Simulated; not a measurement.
Take InP in the zinc blende structure (space group F-43m, No. 216; a = 5.827 Å) as the base. Axes: x, y, z lie along the cube axes.

Structures relaxed with LDA, no spin-orbit coupling.

Base:

Simulated powder pattern, Cu Kα1, λ = 1.54056 Å (kinematic, ideal powder, no thermal factors, no anomalous dispersion; the 14 strongest lines at most, above 2 %, up to 2θ = 90°):

```
2θ (°)  I/Imax (%)    hkl
------  ----------  -----
26.47          100  (111)
30.66           26  (200)
43.91           55  (220)
52.01           45  (311)
54.51          6.8  (222)
63.85          8.7  (400)
70.37           18  (331)
72.48          8.3  (420)
80.72           18  (422)
86.77           14  (511)
```

One thing is altered: tensile biaxial strain of 0.50 % in the plane normal to [001], as in epitaxy on a mismatched substrate; the out-of-plane cell vector and the atoms relax.

After the change:

Simulated powder pattern, Cu Kα1, λ = 1.54056 Å (kinematic, ideal powder, no thermal factors, no anomalous dispersion; the 14 strongest lines at most, above 2 %, up to 2θ = 90°):

```
2θ (°)  I/Imax (%)    hkl
------  ----------  -----
26.43          100  (111)
30.50           17  (200)
30.84          8.4  (020)
43.68           19  (202)
43.93           37  (220)
51.78           30  (311)
52.22           15  (131)
54.42          6.8  (222)
63.49          5.9  (400)
70.01          5.9  (313)
70.38           12  (331)
80.41           12  (422)
80.93          5.9  (242)
86.27          6.8  (511)
```

The indices refer to the base's conventional cell, but in this table they are listed in the order x, z, y: the middle index counts along z, the normal to the strained plane, so the line marked (020) comes from the planes stacked along z. One index is shown for lines that coincide. The space group is now I-4m2 (No. 119).

No phonon test of stability was made.
